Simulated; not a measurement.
**RbFeF4 (P4/mmm, No. 123; start mp-556646)**

These are PBEsol (plane waves, PAW) values and carry that method's errors.

Run with plane-wave cutoff 500 eV, 10×10×6 k mesh (along the axes of the cell as run), Fermi–Dirac smearing 0.05 eV, spin-polarised start, scalar-relativistic PAW data made under PBE.

Cell (relaxed at this level):

```cif
data_F4FeRb
_chemical_formula_sum 'Rb1 Fe1 F4'
_space_group_name_H-M_alt 'P4/mmm'
_space_group_IT_number 123
_space_group_name_Hall '-P 4 2'
_cell_length_a 3.90595
_cell_length_b 3.90595
_cell_length_c 6.39251
_cell_angle_alpha 90.000
_cell_angle_beta 90.000
_cell_angle_gamma 90.000
loop_
_atom_site_label
_atom_site_type_symbol
_atom_site_symmetry_multiplicity
_atom_site_Wyckoff_symbol
_atom_site_fract_x
_atom_site_fract_y
_atom_site_fract_z
_atom_site_occupancy
Rb1 Rb 1 a 0.00000 0.00000 0.00000 1
Fe1 Fe 1 d 0.50000 0.50000 0.50000 1
F1 F 2 h 0.50000 0.50000 0.20514 1
F2 F 2 e 0.00000 0.50000 0.50000 1
```

```
Item                                              Result
-----------------------------------------------  -------
magnetic moment (largest site, within a sphere)  3.82 μB
```

Note: the magnetic order was assumed (ferromagnetic, the only order that a cell with one Fe allows), not searched for or taken from measurement; the relaxation could not lower the start's symmetry, so the cell can be a saddle point above a distorted one.

Moments are spin moments.

Computed values are for the static lattice.

Cost on a shared machine: very roughly 5 core-minutes.

A start named mp-… is a Materials Project structure, which can be a computed phase never made.
